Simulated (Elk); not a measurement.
# A self-consistent single point of Ti (P1, 3 atoms in the cell) with Elk

Method: Elk 10.2.4 with PBEsol, all-electron FP-LAPW, Elk's shipped species files, APW+lo basis with extra local orbitals.

Input:

```
tasks
  0

xctype
  22

rgkmax
  7.5

gmaxvr
  16.0

nxlo
  2

lorbcnd
  .true.

rmtscf
  0.94

lmaxi
  3

stype
  3

swidth
  0.00499791

scale
  8.63107792

avec
    1.0000000000    0.0000000132    0.0000000000
   -0.5000000114    0.8660253972    0.0000000000
    0.0000000000    0.0000000000    0.6187894040

sppath
  './'

atoms
  1   : nspecies
  'Ti.in'   : spfname
  3   : natoms; atposl, bfcmt below
  0.0017900000  0.0084260000  0.0266460000    0.0 0.0 0.0
  0.3197200000  0.6516700000  0.4942980000    0.0 0.0 0.0
  0.6784900000  0.3399040000  0.4790560000    0.0 0.0 0.0

ngridk
  5 5 7
```

The program printed (abridged):

```
│ Elk code version 10.2.4 │

All units are atomic (Hartree, Bohr, etc.)

│ Ground-state run starting from atomic densities │

Lattice vectors :
   8.631077920      0.1139302285E-06   0.000000000
  -4.315539058       7.474732684       0.000000000
   0.000000000       0.000000000       5.340819562

Unit cell volume      :    344.5629779
Brillouin zone volume :   0.7198980429

Muffin-tin inner radius fraction :   0.1000000000E-01

Nuclei treated as point charges

Species :    1 (Ti)
 parameters loaded from : Ti.in
 name : titanium
 nuclear charge    :   -22.00000000
 electronic charge :    22.00000000
 atomic mass :    87256.20310
 muffin-tin radius :    2.256000000
 number of radial points in muffin-tin :    497
 atomic positions (lattice), magnetic fields (Cartesian) :
   1 :   0.00000000  0.00000000  0.00000000    0.00000000  0.00000000  0.00000000
   2 :   0.31793000  0.64324400  0.46765200    0.00000000  0.00000000  0.00000000
   3 :   0.67670000  0.33147800  0.45241000    0.00000000  0.00000000  0.00000000

Total number of atoms per unit cell :    3

Spin treatment :
 spin-unpolarised

Number of Bravais lattice symmetries :   24
Number of crystal symmetries         :    1
Crystal has no inversion symmetry
Complex Hermitian eigensolver will be used

k-point grid :      5     5     7
k-point offset :    0.000000000       0.000000000       0.000000000
k-point set is reduced with full crystal symmetry group
Total number of k-points :      175

Muffin-tin radius times maximum |G+k| :    7.500000000
 using average radius
Maximum |G+k| for APW functions       :    3.324468085
Maximum (1/2)|G+k|²                   :    5.526044024
Maximum |G| for potential and density :    16.00000000
 potential will be trimmed for |G| > 2 gkmax
Constant for pseudocharge density :    9
Radial integration step length :    4

G-vector grid sizes :     45    45    28
Number of G-vectors :    23769

Maximum angular momentum used for
 APW functions                      :    8
 outer part of muffin-tin           :    6
 inner part of muffin-tin           :    3

Total nuclear charge    :   -66.00000000
Total core charge       :    30.00000000
Total valence charge    :    36.00000000
Total excess charge     :    0.000000000
Total electronic charge :    66.00000000

Effective Wigner radius, rₛ :    1.076164568

Number of empty states         :   12
Total number of valence states :   30
Total number of core states    :   30

Conduction state local-orbitals added automatically
Total number of local-orbitals :  234

Exchange-correlation functional :     22     0     0
 PBEsol, Phys. Rev. Lett. 100, 136406 (2008)
 gradient requirement :    1
 generalised gradient approximation (GGA)

Smearing type :    3
 Fermi-Dirac
Smearing width :   0.4997910000E-02
Effective electronic temperature (K) :    1578.215154

Mixing type :    3
 Broyden mixing, J. Phys. A: Math. Gen. 17, L317 (1984)

Kohn-Sham potential initialised from atomic data

│ Self-consistent loop started │
│ Loop number : 1 │
 total energy                :     -2555.52828046
│ Loop number : 2 │
 total energy                :     -2555.66240916
RMS change in Kohn-Sham potential (target) :   0.2430323379     (  0.1000000000E-05)
Absolute change in total energy (target)   :   0.1341287045     (  0.1000000000E-03)
│ Loop number : 3 │
 total energy                :     -2555.78737151
RMS change in Kohn-Sham potential (target) :   0.2432097760     (  0.1000000000E-05)
Absolute change in total energy (target)   :   0.1584945263     (  0.1000000000E-03)
│ Loop number : 4 │
 total energy                :     -2555.86552300
RMS change in Kohn-Sham potential (target) :   0.2309700593     (  0.1000000000E-05)
Absolute change in total energy (target)   :   0.1177751162     (  0.1000000000E-03)
│ Loop number : 5 │
 total energy                :     -2556.45413167
RMS change in Kohn-Sham potential (target) :   0.1848430498     (  0.1000000000E-05)
Absolute change in total energy (target)   :   0.6180524504     (  0.1000000000E-03)
│ Loop number : 6 │
 total energy                :     -2556.88586355
RMS change in Kohn-Sham potential (target) :   0.1538778351     (  0.1000000000E-05)
Absolute change in total energy (target)   :   0.5862449926     (  0.1000000000E-03)
│ Loop number : 7 │
 total energy                :     -2558.92352712
RMS change in Kohn-Sham potential (target) :   0.1980496119E-01 (  0.1000000000E-05)
Absolute change in total energy (target)   :    2.184224825     (  0.1000000000E-03)
│ Loop number : 8 │
 total energy                :     -2558.62779087
RMS change in Kohn-Sham potential (target) :   0.8305933903E-02 (  0.1000000000E-05)
Absolute change in total energy (target)   :   0.2503199504     (  0.1000000000E-03)
│ Loop number : 9 │
 total energy                :     -2558.67210352
RMS change in Kohn-Sham potential (target) :   0.9807619483E-03 (  0.1000000000E-05)
Absolute change in total energy (target)   :   0.1068926439     (  0.1000000000E-03)
│ Loop number : 10 │
 total energy                :     -2558.68097469
RMS change in Kohn-Sham potential (target) :   0.1578247598E-02 (  0.1000000000E-05)
Absolute change in total energy (target)   :   0.3559432640E-01 (  0.1000000000E-03)
│ Loop number : 11 │
 total energy                :     -2558.68837172
RMS change in Kohn-Sham potential (target) :   0.2354746129E-03 (  0.1000000000E-05)
Absolute change in total energy (target)   :   0.1629560961E-01 (  0.1000000000E-03)
│ Loop number : 12 │
 total energy                :     -2558.69137806
RMS change in Kohn-Sham potential (target) :   0.1011330948E-03 (  0.1000000000E-05)
Absolute change in total energy (target)   :   0.7080244386E-02 (  0.1000000000E-03)
│ Loop number : 13 │
 total energy                :     -2558.69168178
RMS change in Kohn-Sham potential (target) :   0.6286000541E-04 (  0.1000000000E-05)
Absolute change in total energy (target)   :   0.2073780323E-02 (  0.1000000000E-03)
│ Loop number : 14 │
 total energy                :     -2558.69162171
RMS change in Kohn-Sham potential (target) :   0.1605462753E-04 (  0.1000000000E-05)
Absolute change in total energy (target)   :   0.4583721138E-03 (  0.1000000000E-03)
│ Loop number : 15 │
 total energy                :     -2558.69163049
RMS change in Kohn-Sham potential (target) :   0.9155529755E-05 (  0.1000000000E-05)
Absolute change in total energy (target)   :   0.1233799767E-03 (  0.1000000000E-03)
│ Loop number : 16 │
 total energy                :     -2558.69161176
RMS change in Kohn-Sham potential (target) :   0.1086084064E-05 (  0.1000000000E-05)
Absolute change in total energy (target)   :   0.1210844312E-04 (  0.1000000000E-03)
│ Loop number : 17 │
 total energy                :     -2558.69159808
RMS change in Kohn-Sham potential (target) :   0.6185305047E-06 (  0.1000000000E-05)
Absolute change in total energy (target)   :   0.1064813432E-04 (  0.1000000000E-03)
Convergence targets achieved

│ Loop number : 18 │

Energies :
 Fermi                       :     0.311165262244
 sum of eigenvalues          :     -1491.53791320
 electron kinetic            :      2582.32718838
 core electron kinetic       :      2376.13684919
 Coulomb                     :     -5017.28192788
 Coulomb potential           :     -3912.09186288
 nuclear-nuclear             :     -356.973039694
 electron-nuclear            :     -5408.52591348
 Hartree                     :      748.217025298
 Madelung                    :     -3061.23599643
 xc potential                :     -161.773238700
 exchange                    :     -120.475510767
 correlation                 :     -3.25340070538
 electron entropic           :    -0.793917977907E-02
 total energy                :     -2558.69159015

Density of states at Fermi energy :    93.19437319
 (states/Hartree/unit cell)

Estimated indirect band gap :   0.8048207784E-04
 from k-point     41 to k-point      1
Estimated direct band gap   :   0.3806210678E-02
 at k-point    169

Charges :
 core                        :    30.00000000
 valence                     :    36.00000000
 interstitial                :    5.750115870
 muffin-tins (core leakage)
  species :    1 (Ti)
   atom    1                 :    20.00872456     (  0.3006093152E-08)
   atom    2                 :    20.12065999     (  0.2977516900E-08)
   atom    3                 :    20.12049958     (  0.2989471781E-08)
 total in muffin-tins        :    60.24988413
 total calculated charge     :    66.01771965
 total charge                :    66.00000000
 error                       :   0.1771965055E-01

│ Self-consistent loop stopped │
```

The run converged in 18 iterations. The count includes the last loop, which Elk runs after its targets are met.

The starting cell comes from a database of computed structures (which also holds hypothetical and non-ambient phases and stackings), without a prior relaxation at this level. Its atoms were displaced at random from the sites of space group no. 191. Spin polarisation is off. Values depend on the basis (sphere radii, cutoffs, local orbitals), which need not be converged. The log's line on a gap gives a spacing of levels on this mesh, which the program prints for metals too.

Cost on one core of a shared machine: roughly 5 min.
